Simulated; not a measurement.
rock salt LiBr, (001) cell, strained to ScAs (held in plane at the lattice of ScAs): strain -0.46 and -0.46 % in plane, +0.42 % along the normal after relaxing.

```yaml
crystal:
  lattice:
    - [3.87812, 0.00000, 0.00000]
    - [0.00000, 3.87812, 0.00000]
    - [0.00000, 0.00000, 5.53326]
  atoms:
    - { symbol: Li, position: [0.00000, 0.00000, 0.00000] }
    - { symbol: Br, position: [0.50000, 0.50000, 0.00000] }
    - { symbol: Li, position: [0.50000, 0.50000, 0.50000] }
    - { symbol: Br, position: [0.00000, 0.00000, 0.50000] }
```

Values marked by level come from PBE (plane waves to 420 eV, PAW); HSE06 (plane waves to 420 eV, PAW). Geometries and values that name no level are of the first. Scalar-relativistic, without spin–orbit coupling; PBE gaps are too small against experiment. Its k-point mesh 8×8×6, Fermi–Dirac width 0.01 eV. HSE06 ran on meshes of its own (5×5×4); its edges and gaps are taken over the mesh and over extra points off it, mostly where PBE has its edges.

All levels ran on one geometry.

| level | mesh | gap (eV) | valence edge over the mean potential (eV) | conduction edge (eV) |
|---|---|---|---|---|
| PBE | 8×8×6 | 4.92 | 0.77 | 5.69 |
| HSE06 | 5×5×4 | (withheld) | (withheld) | (withheld) |

Q: What belongs in the gaps?

A: 
- HSE06, gap (eV): 6.14
- HSE06, valence edge over the mean potential (eV): -0.07
- HSE06, conduction edge (eV): 6.07
